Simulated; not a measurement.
A 48-atom cell of Hf on the Mo site in monolayer 1H MoS2, charge 0, off equilibrium (a step of a relaxation). All values below come from PBE, PAW (plane waves to 420 eV). 3×3×1 Γ-centred k-points, no spin polarisation. The relaxation began from host sites, with small random moves.

```
48
Lattice="12.739 0.000 0.000 -6.369 11.032 0.000 0.000 0.000 20.000" Properties=species:S:1:pos:R:3 pbc="T T T"
Hf    -0.005     1.835    10.003
S      1.686     0.856    11.577
S      1.688     0.865     8.428
Mo    -1.616     4.647    10.003
S     -0.003     3.790    11.568
S     -0.004     3.789     8.433
Mo    -3.186     7.356    10.005
S     -1.604     6.468    11.570
S     -1.604     6.463     8.442
Mo    -4.733    10.077    10.004
S     -3.159     9.168    11.572
S     -3.160     9.168     8.441
Mo     3.235     1.811    10.003
S      4.812     0.915    11.569
S      4.809     0.916     8.436
Mo     1.609     4.651    10.004
S      3.179     3.670    11.550
S      3.182     3.665     8.442
Mo    -0.001     7.373    10.006
S      1.600     6.472    11.572
S      1.599     6.464     8.445
Mo    -1.580    10.110    10.004
S      0.001     9.202    11.574
S     -0.001     9.196     8.436
Mo     6.373     1.835    10.001
S      7.936     0.914    11.568
S      7.936     0.911     8.431
Mo     4.773     4.589    10.001
S      6.372     3.679    11.563
S      6.372     3.680     8.441
Mo     3.184     7.353    10.005
S      4.782     6.429    11.564
S      4.782     6.429     8.444
Mo     1.581    10.111    10.003
S      3.161     9.174    11.571
S      3.161     9.170     8.438
Mo     9.508     1.814    10.002
S     11.056     0.861    11.587
S     11.053     0.863     8.422
Mo     7.967     4.595    10.003
S      9.556     3.674    11.558
S      9.553     3.670     8.443
Mo     6.367     7.362    10.003
S      7.954     6.432    11.563
S      7.956     6.432     8.443
Mo     4.732    10.076    10.004
S      6.365     9.198    11.561
S      6.367     9.204     8.448
```

**Question.** Which atoms (counted from 1) feel the largest forces, and how much energy is released by the end of this relaxation?

**Answer.** 
```tsv
atom	Fx	Fy	Fz	size (eV/Å)
Mo4	0.19	0.14	-0.01	0.23
Mo37	-0.13	0.13	0.00	0.19
Mo16	-0.15	0.09	-0.04	0.18
```
Relaxation lowers the energy by 0.013 eV.
